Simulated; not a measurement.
## SiC, response to strain

Start from SiC (space group P6_3mc, No. 186).

```xyz
8
Lattice="3.0781 0.0000 0.0000 -1.5390 2.6657 0.0000 0.0000 0.0000 10.0760" Properties=species:S:1:pos:R:3 pbc="T T T"
Si     0.0000     0.0000     5.0412
Si     0.0000     0.0000     0.0032
Si     0.0000     1.7771     2.5215
Si     1.5390     0.8886     7.5595
C      0.0000     0.0000     3.1523
C      0.0000     0.0000     8.1904
C      0.0000     1.7771     0.6268
C      1.5390     0.8886     5.6649
```

Strains are applied to the cell and any free atomic positions relax.

Level of theory: PBEsol (plane waves to 420 eV, PAW, without spin-orbit coupling).

Notes on the quantities. energy relative to the base: free energy F.

```tsv
change	energy relative to the base	volume per atom
base	0 meV/atom	10.33 Å³
isotropic strain −3.00 %	?	9.43 Å³
isotropic strain −2.25 %	?	9.65 Å³
isotropic strain −1.50 %	?	9.88 Å³
isotropic strain −0.75 %	?	10.10 Å³
```

Question: Estimate the withheld energies from the volumes and what you know of the bulk modulus of SiC.

Answer: 
- isotropic strain −3.00 %, energy relative to the base: +63 meV/atom
- isotropic strain −2.25 %, energy relative to the base: +35 meV/atom
- isotropic strain −1.50 %, energy relative to the base: +15 meV/atom
- isotropic strain −0.75 %, energy relative to the base: +3.7 meV/atom

No phonon test of stability was made.

The program is a first-principles code.
